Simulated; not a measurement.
```xyz
16
Lattice="4.6068 0.0000 0.0000 -2.3034 3.9896 0.0000 0.0000 0.0000 30.0159" Properties=species:S:1:pos:R:3 pbc="T T T"
Mg     0.0000     0.0000    -0.0019
Te     0.0000     0.0000     2.8196
Mg     0.0000     5.3195     3.7441
Te     0.0000     5.3195     6.5667
Mg     0.0000     2.6597     7.5031
Te     0.0000     2.6597    10.3247
Mg     0.0000     5.3195    11.2537
Te     0.0000     5.3195    14.0758
Mg     0.0000     2.6597    15.0051
Te     0.0000     2.6597    17.8272
Mg     0.0000     5.3195    18.7565
Te     0.0000     5.3195    21.5785
Mg     0.0000     2.6597    22.5080
Te     0.0000     2.6597    25.3301
Mg     0.0000     5.3195    26.2548
Te     0.0000     5.3195    29.0774
```

All values below come from PBE (plane waves to 420 eV, PAW). Scalar-relativistic, without spin–orbit coupling; with elements this heavy it can move edges by tenths of an eV. Its k-point mesh 9×9×2, Fermi–Dirac width 0.01 eV.

Task: Which polytype is this, and how does it compare with the cubic form?

Result: MgTe 8H (hchhhhhc), stacking ACBCBCBC, hexagonality 75 %, space group P3m1 (a stacking that need not occur in nature); -0.8 meV/atom against 3C, layer spacing over a = 0.8144 (ideal 0.8165).
